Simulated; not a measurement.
## A constructed model of the (111) surface of fcc Ag, a pseudomorphic layer of Re in the other hollow (bottom of the slab: a bare face, its two planes held)

Level of theory: PBE (plane waves to 420 eV, PAW).

Set-up: 7 atoms, 14.5 Å thick at the start with caps and adatoms; mesh 15x15x1; 0.1 eV smearing; dipole correction on; 2 atoms held, the rest relaxed; held to the start's symmetry, so lower structures may exist; no spin, no spin-orbit, no U. In PBE it is, or lies within 0.01 eV a 1x1 cell of, the lowest of the 2 structures of its composition computed so far; subsurface sites and larger cells were not tried.

- work function of the top face = 5.65 eV
- energy released by relaxation = 0.14 eV
- cost = about 90 core-seconds (a rough figure)
